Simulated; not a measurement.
Take TiSi2 (space group Fddd, No. 70) as the base.

```yaml
crystal:
  lattice:
    - [0.00000, 4.09012, 4.24970]
    - [2.38007, 0.00000, 4.24970]
    - [2.38007, 4.09012, 0.00000]
  atoms:
    - { symbol: Si, position: [0.66373, 0.33627, 0.66373] }
    - { symbol: Si, position: [0.33627, 0.66373, 0.33627] }
    - { symbol: Si, position: [0.58627, 0.91373, 0.58627] }
    - { symbol: Si, position: [0.91373, 0.58627, 0.91373] }
    - { symbol: Ti, position: [0.00000, 0.00000, 0.00000] }
    - { symbol: Ti, position: [0.25000, 0.25000, 0.25000] }
```

Cartesian axes are those of the cell as printed.

Computed with plane-wave PAW DFT at the PBEsol level (unnamed code 420 eV), no spin-orbit coupling, earlier PAW set.

Strains are applied to the cell and any free atomic positions relax; under biaxial strain the out-of-plane vector relaxes too.

One change was made to it. Results:

```tsv
quantity	base	after
pressure (mean of the normal stresses, compression positive)	0.0 GPa	-4.9 GPa
band gap	zero	zero
volume per atom	13.79 Å³	14.37 Å³
energy relative to the base (free energy F)	0 meV/atom	+16 meV/atom
```

Problem. What was done to the base?
(A) isotropic strain −5.91 %
(B) biaxial strain +1.47 %, plane normal [001], relaxed out of plane
(C) biaxial strain +2.42 %, plane normal [001], relaxed out of plane

Solution. C, biaxial strain +2.42 %, plane normal [001], relaxed out of plane. For comparison, the energy relative to the base in the other runs: biaxial strain +1.47 %, plane normal [001], relaxed out of plane gives +6.1 meV/atom; isotropic strain −5.91 % gives +0.255 eV/atom.

Without a gap, meshes like the base's 13×13×13 leave anisotropic stresses uncertain by several tenths of a GPa, and small strain energies with them. Stability against distortions was not tested. All final runs are without spin polarisation.
